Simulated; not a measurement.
# Mn3Pt, pressure series

Base system: Mn$_{3}$Pt (space group P6_3/mmc, No. 194; a = 5.153 Å, c = 4.000 Å; non-magnetic; a cell from a computed database, its experimental status unchecked).

Cell and atoms are relaxed at each pressure.

All numbers come from PBEsol (plane waves to 420 eV, PAW, without spin-orbit coupling).

Two rows of this table had their results exchanged by mistake.

```csv
pressure,volume per atom (Å³),shortest distance (Å),band gap
pressure −2 GPa,11.58,2.345,zero
pressure −1 GPa,11.54,2.344,zero
pressure 0.3 GPa,11.14,2.330,zero
pressure 0.7 GPa,11.47,2.342,zero
pressure 1.5 GPa,11.44,2.341,zero
pressure 3 GPa,11.39,2.339,zero
pressure 5 GPa,11.31,2.336,zero
pressure 7.5 GPa,11.23,2.333,zero
pressure 10 GPa,11.49,2.342,zero
```

Which two?

The rows for pressure 0.3 GPa and pressure 10 GPa: the volume has to fall steadily with pressure, so 11.49 Å³ belongs to pressure 0.3 GPa and 11.14 Å³ to pressure 10 GPa.

Load acts through the strain it causes; cell and atoms are relaxed under it. Whether these cells are dynamically stable was not tested. No other phases were tried under pressure. Starting moments died away, wholly or in part, for the base; another magnetic solution may exist. All final runs are without spin polarisation.

The program is a first-principles code.
